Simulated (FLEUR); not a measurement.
Input and output of a self-consistent single point for LaBr₂ (P6_3/mmc, 6 atoms in the cell) (FLEUR).

Method: FLEUR with PBEsol, all-electron FLAPW (FLEUR), scalar-relativistic valence.

The change in words: lattice scaled by 0.98. Reference geometry:
```
CELL_PARAMETERS angstrom
      4.12943     0.00000     0.00000
     -2.06472     3.57619     0.00000
      0.00000     0.00000    15.23915
ATOMIC_POSITIONS crystal
  La 0.00000 0.00000 0.75000
  La 0.00000 0.00000 0.25000
  Br 0.33333 0.66667 0.12424
  Br 0.66667 0.33333 0.87576
  Br 0.66667 0.33333 0.62424
  Br 0.33333 0.66667 0.37576
```

Reference input (self-consistent single point, DFT, PBEsol, all-electron FLAPW (FLEUR), scalar-relativistic valence): Kmax = 3.8 1/bohr; GmaxXC = 13.3 1/bohr; xcFunctional = PBEs; jspins = 1; l_soc = F; mode = hist; fermiSmearingEnergy = 0.0001 Htr; mesh (inpgen div1-3) = 5 5 2; inpgen gamma flag = true; Gmax = 13.3 1/bohr; numbands = 0; maxIterBroyd = 15. This run's input differs from it in these lines:

```diff
@@ -3,6 +3,6 @@
 &input film=f /
-1.0000000000 0.0000000242 0.0000000000
--0.5000000210 0.8660253917 0.0000000000
-0.0000000000 0.0000000000 3.6903729645
-7.8034984944
+1.0000000000 0.0000000808 0.0000000000
+-0.5000000700 0.8660253634 0.0000000000
+0.0000000000 0.0000000000 3.6903731735
+7.6474280913
 1.0 1.0 1.0
@@ -48,5 +48,5 @@
          <bravaisMatrix>
-            <row-1>    7.8034984944000003     0.0000001888446636     0.0000000000000000</row-1>
-            <row-2>   -3.9017494110734683     6.7580278402431206     0.0000000000000000</row-2>
-            <row-3>    0.0000000000000000     0.0000000000000000    28.7978198722502157</row-3>
+            <row-1>    7.6474280913000001     0.0000006179121898     0.0000000000000000</row-1>
+            <row-2>   -3.8237145809699666     6.6228666918434511     0.0000000000000000</row-2>
+            <row-3>    0.0000000000000000     0.0000000000000000    28.2218634744038290</row-3>
          </bravaisMatrix>
```

Log, with long lists cut:

```
 Iteration:     1   Distance:       4.81398735 me/bohr^3
 Iteration:     2   Distance:       4.24507294 me/bohr^3
 Iteration:     3   Distance:       2.33352941 me/bohr^3
 Iteration:     4   Distance:       1.68451169 me/bohr^3
 Iteration:     5   Distance:       0.87558890 me/bohr^3
   [... 9 lines left out ...]
 Iteration:    15   Distance:       0.00003659 me/bohr^3
 Iteration:    16   Distance:       0.00003417 me/bohr^3
 Iteration:    17   Distance:       0.00001724 me/bohr^3
 Iteration:    18   Distance:       0.00000717 me/bohr^3
 Reset of history
 Run finished successfully
 Stop message:
   Structural relaxation: new displacements generated

[file out, last iteration]
             iter=     19
[...]
          total density-effective poten   -4.5405125043E+04
          total charge density-energy d   -7.6401129688E+02
 Updated energy parameters for spin:           1
[...]
 fermi energy and band-weighting factors:

[...]
FERMIE:
          first approx. to ef    (T=0)  :   0.221408 htr   (energy of the highest occ. eigenvalue)
          number of occ. states  (T=0)  :        249
          first approx. to seigv (T=0)  : -10.263363 htr
          sum of weights of occ. states :  25.080000
          sum of semicore charge        :   0.000000 e
FERHIS:  Fermi-Energy by histogram:
          bandgap                     :   0.000924 htr
   [... lines left out ...]
          charge neutrality (T=0)     :   0.160000    (zero if the highest occ. eigenvalue is "entirely" occupied)
     EF_NEWTON:  Adjust Fermi-Energy by Newton-Method.
 Direct bandgap for spin            1 :    4.1513197766857718E-002  Htr
 ---->    free energy=                    -27408.9030760047 htr
   [... lines left out ...]
      extrapolation for T->0
 ---->    total electron energy=          -27408.9030683546 htr
 ***** TOTAL FORCES ON ATOMS *****
 TOTAL FORCE FOR ATOM TYPE=  1  X=  0.000   Y=  0.000   Z= -7.055
                       FX_TOT= 0.000000 FY_TOT= 0.000000 FZ_TOT= 0.000000
 TOTAL FORCE FOR ATOM TYPE=  2  X=  3.824   Y= -2.208   Z=  3.506
                       FX_TOT= 0.000000 FY_TOT= 0.000000 FZ_TOT=-0.002276
```

The run converged in 18 iterations. Both runs are without spin polarisation (jspins = 1), so a magnetic state, which the one 5d electron per La may favour, was not tried. FLEUR gives forces in its relaxation mode, with a further iteration, so its stop message speaks of a relaxation. Against the reference run the free energy falls by 7.1 meV/atom and the largest force goes from 0.291 to 0.117 eV/Å.

The starting cell comes from a database of computed structures (which also holds hypothetical and non-ambient phases and stackings), without a prior relaxation at this level. Its lattice was rescaled by a random factor within 2.5 % of one. For this run, on top of that: lattice scaled by 0.98. Values depend on the basis (sphere radii, cutoffs, local orbitals) and on the coarse 5 × 5 × 2 k-mesh with its very small smearing, none of which need be converged; the small energy change between the two cells may shift with them. The log's line on a gap gives a spacing of levels on this mesh, which the program prints for metals too.

Cost on one core of a shared machine: roughly 3 min.
